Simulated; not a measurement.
The starting structures come from a database of crystals and need not be the phases stable at ambient conditions.

 Where the default PAW files enter, the runs use the earlier of the program's two default sets.

# Evanescent states of Cd(HO)₂ (P-3m1, not sure to be the ambient phase, 5 atoms a cell, 10.0 Å³ an atom, -2 GPa at this level) along the normal of (111)

Method: r2SCAN (plane waves, PAW).

No gap correction and no spin-orbit coupling; mid-gap values are interpolated between computed energies.

Energies count from the valence-band top; κ is the least over a 6×6 mesh across the current.

```json
[
 {"E (eV)": "0.06", "κ (1/Å)": "0.098", "where": "off Γ"},
 {"E (eV)": "0.18", "κ (1/Å)": "0.166", "where": "off Γ"},
 {"E (eV)": "0.30", "κ (1/Å)": "0.211", "where": "off Γ"},
 {"E (eV)": "0.42", "κ (1/Å)": "0.246", "where": "off Γ"},
 {"E (eV)": "0.54", "κ (1/Å)": "0.266", "where": "off Γ"},
 {"E (eV)": "0.66", "κ (1/Å)": "0.279", "where": "off Γ"},
 {"E (eV)": "0.78", "κ (1/Å)": "0.282", "where": "Γ"},
 {"E (eV)": "0.90", "κ (1/Å)": "0.274", "where": "Γ"},
 {"E (eV)": "1.02", "κ (1/Å)": "0.265", "where": "Γ"},
 {"E (eV)": "1.14", "κ (1/Å)": "0.256", "where": "Γ"},
 {"E (eV)": "1.26", "κ (1/Å)": "0.245", "where": "Γ"},
 {"E (eV)": "1.38", "κ (1/Å)": "0.233", "where": "Γ"},
 {"E (eV)": "1.50", "κ (1/Å)": "0.219", "where": "Γ"},
 {"E (eV)": "1.62", "κ (1/Å)": "0.202", "where": "Γ"},
 {"E (eV)": "1.74", "κ (1/Å)": "0.183", "where": "Γ"},
 {"E (eV)": "1.86", "κ (1/Å)": "0.161", "where": "Γ"},
 {"E (eV)": "1.98", "κ (1/Å)": "0.132", "where": "Γ"},
 {"E (eV)": "2.10", "κ (1/Å)": "0.092", "where": "Γ"}
]
```

How thick must the barrier be to attenuate the transmission by 10^4 when the electrodes' Fermi level lies at 1.14 eV, and what attenuation does that film give at 1.86 eV?

d = 4 ln 10 / (2 × 0.256) = 18.0 Å. At 1.86 eV it gives 4 × 0.161/0.256 = 2.5 decades.
